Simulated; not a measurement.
Output of an unnamed-code run (abridged):

```
WARN dft: RAYON_NUM_THREADS=1 ignored (pool sized by the plan → 1); use --threads N
Pseudopotentials: kind: paw
Pseudopotential: K, paw, valence charge 9
Pseudopotential: Au, paw, valence charge 19
Pseudopotential: O, paw, valence charge 6
Crystal: 10 atoms, lattice volume = 490.393 Å³
Basis set: ecut = 420 eV, 9619 PW (Γ), exchange–correlation on 72×72×240 points (8 copies of the dense FFT grid, shifted against one another)
Bands: 63, of which v1, the nominal top of the filled ones, is band 52 counted from 1 (51 counted from 0)
Symmetry: 8 space group operations
Space group: P4mm (ITA 99), of the structure as read, at distance tolerance 7.9e-5 Å
k-points: 6 of 25
PAW frozen core: K, regenerated for the run's functional, and the local potential with it
PAW frozen core: Au, regenerated for the run's functional, and the local potential with it
PAW frozen core: O, regenerated for the run's functional, and the local potential with it
Initial density: superposition of atomic densities (neutral atoms: chi_scale 0, normalization atom), corrected by the library's trained network
Initial wavefunctions: pseudopotential atomic-orbital guess
Eigensolver: davidson
Functional: x = pbesol(κ = 0.804, μ = 0.12345679012345678), c = pbesol(β = 0.046)
SCF iter   1: F=—  HF=-36232.902894 eV  |F-HF|=—  |Δ(HF+E_count)|=         —  Δρ=5.31e-3  dr2=1.49e-1  ethr=1.77e-3  ⟨swp⟩=11.8  Hψ=1744  notcnv=0
all-band conjugate gradients solve this SCF's bands
preconditioner: auto → Resta (q_TF=auto, 2.107 Å⁻¹)
SCF iter   2: F=—  HF=-36232.911650 eV  |F-HF|=—  |Δ(HF+E_count)|=   6.59e-3  S|Δr|=   1.76e-2  Δρ=4.98e-3  dr2=1.51e-1  ethr=1.44e-4  ⟨swp⟩=2.0  Hψ=703  notcnv=0  defer=20
SCF iter   3: F=—  HF=-36232.888798 eV  |F-HF|=—  |Δ(HF+E_count)|=   2.28e-2  S|Δr|=   3.98e-4  Δρ=1.08e-3  dr2=6.62e-3  ethr=1.44e-4  ⟨swp⟩=2.0  Hψ=573  notcnv=0  defer=20
SCF iter   4: F=—  HF=-36232.889387 eV  |F-HF|=—  |Δ(HF+E_count)|=   5.53e-4  S|Δr|=   2.94e-4  Δρ=7.57e-4  dr2=3.43e-3  ethr=6.36e-6  ⟨swp⟩=2.0  Hψ=670  notcnv=0  defer=20
SCF iter   5: F=—  HF=-36232.889167 eV  |F-HF|=—  |Δ(HF+E_count)|=   2.00e-4  S|Δr|=   1.64e-4  Δρ=4.22e-4  dr2=1.07e-3  ethr=3.29e-6  ⟨swp⟩=2.0  Hψ=578  notcnv=0  defer=20
SCF iter   6: F=—  HF=-36232.889111 eV  |F-HF|=—  |Δ(HF+E_count)|=   6.68e-5  S|Δr|=   8.46e-5  Δρ=1.29e-4  dr2=9.58e-5  ethr=1.03e-6  ⟨swp⟩=2.0  Hψ=386  notcnv=0  defer=20
SCF iter   7: F=—  HF=-36232.888989 eV  |F-HF|=—  |Δ(HF+E_count)|=   1.24e-4  S|Δr|=   1.78e-5  Δρ=3.19e-5  dr2=6.34e-6  ethr=9.21e-8  ⟨swp⟩=2.0  Hψ=544  notcnv=0  defer=20
SCF iter   8: F=—  HF=-36232.888994 eV  |F-HF|=—  |Δ(HF+E_count)|=   4.18e-6  S|Δr|=   4.70e-6  Δρ=7.39e-6  dr2=3.05e-7  ethr=6.10e-9  ⟨swp⟩=2.0  Hψ=501  notcnv=0  defer=20
SCF iter   9: F=-36232.888994 eV  HF=-36232.888994 eV  |F-HF|=6.31e-9  |Δ(HF+E_count)|=   3.33e-7  S|Δr|=   1.17e-7  Δρ=2.67e-6  dr2=4.63e-8  ethr=9.62e-11  ⟨swp⟩=14.3  Hψ=1838  notcnv=0
Mixer restart at iter 9: flushing history
SCF iter  10: F=—  HF=-36232.889013 eV  |F-HF|=—  |Δ(HF+E_count)|=         —  Δρ=6.67e-7  dr2=2.70e-9  ethr=4.45e-11  ⟨swp⟩=2.0  Hψ=632  notcnv=0
SCF iter  11: F=-36232.889013 eV  HF=-36232.889013 eV  |F-HF|=6.04e-10  |Δ(HF+E_count)|=   2.42e-9  S|Δr|=   1.16e-9  Δρ=3.57e-7  dr2=9.03e-10  ethr=2.59e-12  ⟨swp⟩=4.2  Hψ=930  notcnv=0
SCF 1 converged in 11 iterations: F = -36232.889013 eV  dr2 = 9.03e-10
SCF converged after 11 iterations
Stability not checked (fill_not_monotonic)
Free energy (F): -36232.889013 eV
F+E_penalty+E_count: -36232.889013 eV  (lagrangian_ev)
Harris-Foulkes:  -36232.889013 eV  (|F-HF|=6.04e-10)
Internal energy: -36232.889013 eV  (E = F + TS)
E sigma→0 (E₀):  -36232.889013 eV
Fermi energy:    2.395857 eV
Smearing:        width narrowed from 0.1000 eV (input) to 0.0817 eV after iteration 9, whose occupations did not sum to the number of electrons (Fermi level in …
Step filling:    the computed levels leave a gap of 0.6151 eV = 7.5 smearing widths
--- Per-component energies (eV) ---
  E_band       = -1864.151496
  E_kinetic    = 3085.784752
  E_local      = -29757.284817  (includes V_loc(G=0)·N_el)
  E_nonlocal   = 332.738937
  E_hartree    = 13584.983393
  E_xc         = -1398.459019
  E_vxc        = -1716.042377  (∫ρ·V_xc dr)
  E_paw        = -24007.775036  (= ΣΔE_a)
  E_vpaw       = -979.321685  (= ΣTr[D̂ρ^β])
  E_aug_tail   = 0.007438  (compensation charges beyond the density's cutoff)
  E_ewald      = 1925.778493
  E_core_change = 1.336845  (= ΣΔE_core)
  E_smearing   = 0.000000  (= −TS)
  E_closure    = -0.000000  (closes the sum)
  E_count      = -0.000000  (occupations off the electron count; not in F)
  Σ components = -36232.889013   (vs F -36232.889013, Δ=0.00e0)
--- Forces (eV/Å), atoms counted from 1 ---
  atom   1  K     -0.00000000     0.00000000    -0.08662888
  atom   2  K      0.00000000     0.00000000    -0.00411518
  atom   3  K     -0.00000000     0.00000000    -0.08662888
  atom   4  K     -0.00000000     0.00000000     0.02610790
  atom   5  K      0.00000000     0.00000000    -0.19388008
  atom   6  K     -0.00000000     0.00000000     0.02610790
  atom   7  Au     0.00000000     0.00000000    -0.08801775
  atom   8  Au     0.00000000     0.00000000    -0.20508458
  atom   9  O     -0.00000000     0.00000000     0.32869414
  atom  10  O      0.00000000     0.00000000     0.28345590
  max |Σ_I F_I| component: 1.05e-5 eV/Å
--- Stress (GPa, compression-positive) ---
       -0.685638       0.000000       0.000000
        0.000000      -0.685638       0.000000
        0.000000       0.000000      -0.529735
  P = ⅓ Tr σ = -0.6337 GPa (-6.337 kbar)
  The stress holds the Pulay correction. Without it, at fixed plane waves, as pw.x and ABINIT print it: P = -0.6896 GPa
--- Band table (eV; the first three rows and the last of 6) ---
  k-point 0: bands = ["-102.6618", "-102.2867", "-54.0772", "-54.0701", "-54.0701", "-53.7122", "-53.7122", "-53.6753", "-28.6809", "-27.9839", "-27.9232", "-27.7541", "-27.7079", "-27.6805", "-13.0016", "-12.5333", "-12.2901", "-12.2901", [...]
  k-point 1: bands = ["-102.6618", "-102.2867", "-54.0772", "-54.0701", "-54.0701", "-53.7122", "-53.7122", "-53.6753", "-28.6808", "-27.9778", "-27.9287", "-27.7483", "-27.7080", "-27.6859", "-13.0951", "-12.6814", "-12.2968", "-12.2899", [...]
  k-point 2: bands = ["-102.6618", "-102.2867", "-54.0772", "-54.0701", "-54.0701", "-53.7122", "-53.7122", "-53.6753", "-28.6805", "-27.9621", "-27.9432", "-27.7356", "-27.7088", "-27.6974", "-13.2269", "-12.8628", "-12.3080", "-12.2895", [...]
  k-point 5: bands = ["-102.6618", "-102.2867", "-54.0772", "-54.0701", "-54.0701", "-53.7122", "-53.7122", "-53.6753", "-28.6801", "-27.9544", "-27.9486", "-27.7259", "-27.7089", "-27.7063", "-13.4321", "-13.1255", "-12.3043", "-12.3034", [...]
```

The structure:

```
CELL_PARAMETERS angstrom
      5.24000     0.00000     0.00000
      0.00000     5.24000     0.00000
      0.00000     0.00000    17.86000
ATOMIC_POSITIONS crystal
  K  0.50000 0.00000 0.27996
  K  0.50000 0.50000 0.42665
  K  0.00000 0.50000 0.27996
  K  0.50000 0.00000 0.57335
  K  0.50000 0.50000 0.72005
  K  0.00000 0.50000 0.57335
  Au 0.00000 0.00000 0.42665
  Au 0.00000 0.00000 0.72005
  O  0.50000 0.50000 0.27996
  O  0.50000 0.50000 0.57335
```

Question: What input produced this log?

Answer: Other spellings and defaults could give the same log, and not every line can be read from it. The input that was run (DFT, PBEsol, plane waves, default PAW files made with PBE):

Unnamed-code input:
```yaml
crystal:
  lattice:
    - [5.240000, 0.000000, 0.000000]
    - [0.000000, 5.240000, 0.000000]
    - [0.000000, 0.000000, 17.860000]
  atoms:
    - { symbol: K, position: [0.500000, 0.000000, 0.279955] }
    - { symbol: K, position: [0.500000, 0.500000, 0.426652] }
    - { symbol: K, position: [0.000000, 0.500000, 0.279955] }
    - { symbol: K, position: [0.500000, 0.000000, 0.573348] }
    - { symbol: K, position: [0.500000, 0.500000, 0.720045] }
    - { symbol: K, position: [0.000000, 0.500000, 0.573348] }
    - { symbol: Au, position: [0.000000, 0.000000, 0.426652] }
    - { symbol: Au, position: [0.000000, 0.000000, 0.720045] }
    - { symbol: O, position: [0.500000, 0.500000, 0.279955] }
    - { symbol: O, position: [0.500000, 0.500000, 0.573348] }
basis:
  ecutwfc: 420.0
kpoints:
  mp_grid:
    grid: [5, 5, 1]
hamiltonian:
  xc: pbesol
  pseudopotentials:
    kind: paw
scf:
  occupations:
    method: cold
    width: 0.1
output:
  forces: true
  eigenvalues: true
  stress: true
```

The starting cell comes from a database of published, mostly measured structures (it also holds non-ambient and calculated ones), without a prior relaxation at this level. The slab is cut from that crystal, and its faces are unrelaxed. Spin-orbit coupling is off. Spin polarisation is off, though cut faces can carry moments; a gap of a slab can lie between surface states. The two faces of this cut differ, and no dipole correction was used.

The unnamed code is an electronic-structure program.
